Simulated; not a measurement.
# CuAu under a change: biaxial strain +1.00 %, plane normal [001], relaxed out of plane

Take CuAu (space group P4/mmm, No. 123; a = 2.869 Å, c = 3.645 Å; relaxed with 0.1 eV smearing) as the base. Axes: x, y, z lie along a, b, c of the conventional cell.

Now apply this change: tensile biaxial strain of 1.00 % in the plane normal to [001], as in epitaxy on a mismatched substrate; the out-of-plane cell vector and the atoms relax.

Calculations: plane-wave PAW DFT at the PBE level (unnamed code 420 eV), scalar-relativistic without spin-orbit coupling. Γ-centred 20×20×16 mesh, Fermi–Dirac width 0.1 eV.

| quantity | base | changed | shift |
|---|---|---|---|
| space group | P4/mmm (No. 123) | P4/mmm (No. 123) | – |
| band gap | zero | zero | – |
| out-of-plane strain | – | -1.81 % | – |
| mean in-plane stress (compression positive) | – | -0.4 GPa | – |

Final structure (turned so that z lies along the plane normal):

```
CELL_PARAMETERS angstrom
      2.89810     0.00000     0.00000
      0.00000     2.89810     0.00000
      0.00000     0.00000     3.57911
ATOMIC_POSITIONS crystal
  Cu 0.00000 0.00000 0.00000
  Au 0.50000 0.50000 0.50000
```

Whether these cells are dynamically stable was not tested. All final runs are without spin polarisation.
